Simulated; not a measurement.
Time series of an NVE run of composition SiGe3, cell Si16Ge48, brought to this temperature after a much hotter stage [in the run: it was liquid; density 4.37 g/cm³]. Level of theory: PBE (plane waves, PAW). Free energies are counted from the first row's. On the run's last frame a denser k-mesh moved the forces by 0.095 eV/Å rms, the static pressure by 0.08 GPa and the free energy by 7 meV/atom, which is about how far such values are converged.

```csv
t (fs),F − F0 (eV),E_kin (eV),P (GPa)
0.0,0.000,13.963,-0.44
72.0,-0.512,14.473,-0.21
144.0,-1.540,15.500,-1.20
216.0,-1.701,15.660,-1.26
288.0,0.360,13.601,1.12
360.0,0.018,13.941,0.80
432.0,0.630,13.334,0.46
504.0,-1.846,15.808,0.02
576.0,-2.721,16.679,-0.35
648.0,-1.339,15.302,0.07
720.0,-0.087,14.051,0.64
792.0,0.301,13.663,0.74
864.0,-1.547,15.505,0.75
936.0,-2.007,15.966,-0.60
1008.0,-1.074,15.035,-1.56
1080.0,-0.252,14.215,-0.31
1152.0,-1.221,15.180,-0.12
1224.0,0.765,13.197,0.71
1296.0,-1.289,15.247,0.15
1368.0,-0.929,14.890,0.17
1440.0,-0.812,14.766,-0.28
1512.0,0.685,13.279,-0.17
1584.0,-1.018,14.978,-0.29
1656.0,0.532,13.430,0.83
1728.0,-0.943,14.902,-0.34
1800.0,-0.283,14.244,0.54
1872.0,-1.370,15.329,-0.51
1944.0,-0.914,14.876,0.36
2016.0,-0.305,14.265,0.16
2088.0,-0.940,14.897,0.15
2160.0,2.009,11.955,0.97
2232.0,-0.386,14.346,0.62
2304.0,-0.789,14.748,-0.14
2376.0,0.017,13.941,-0.45
2448.0,0.477,13.483,-0.47
2520.0,-1.445,15.403,0.16
2592.0,-0.253,14.215,0.83
2664.0,-1.342,15.301,1.52
2736.0,0.057,13.905,1.18
2808.0,-0.944,14.905,0.28
2880.0,0.710,13.252,0.12
2952.0,-2.313,16.274,-1.03
3024.0,1.874,12.088,0.91
3096.0,1.960,12.003,0.95
3168.0,-0.018,13.978,0.24
3240.0,0.885,13.078,1.05
3312.0,-0.220,14.179,0.10
3384.0,1.093,12.867,0.43
3456.0,-0.664,14.625,0.04
3528.0,-0.708,14.668,-1.52
3600.0,0.594,13.368,0.05
3672.0,-1.219,15.181,-0.41
3744.0,0.555,13.407,0.89
3816.0,-1.440,15.400,-0.14
3888.0,-0.144,14.103,0.73
3960.0,-0.177,14.138,0.17
4032.0,-0.471,14.430,-0.30
4104.0,-0.079,14.040,-0.71
4176.0,1.463,12.498,1.65
4248.0,-0.666,14.628,-0.41
4320.0,-1.299,15.260,-0.27
4392.0,-0.767,14.726,0.50
4464.0,-0.406,14.366,-0.05
4536.0,-0.103,14.063,1.17
4608.0,-1.065,15.025,0.49
4680.0,-0.375,14.335,0.63
4752.0,-0.134,14.096,0.32
4824.0,-0.419,14.377,1.50
4896.0,-1.515,15.474,0.21
```

Task: Estimate the mean temperature and pressure of the run and judge its energy conservation.

Result: With 3N − 3 = 189 degrees of freedom, T = 2⟨E_kin⟩/((3N − 3)k_B) = 1772 ± 11 K over all steps; mean pressure 0.17 ± 0.06 GPa; F + E_kin drifts by 0.00 meV/atom per ps, negligible against the kinetic energy.
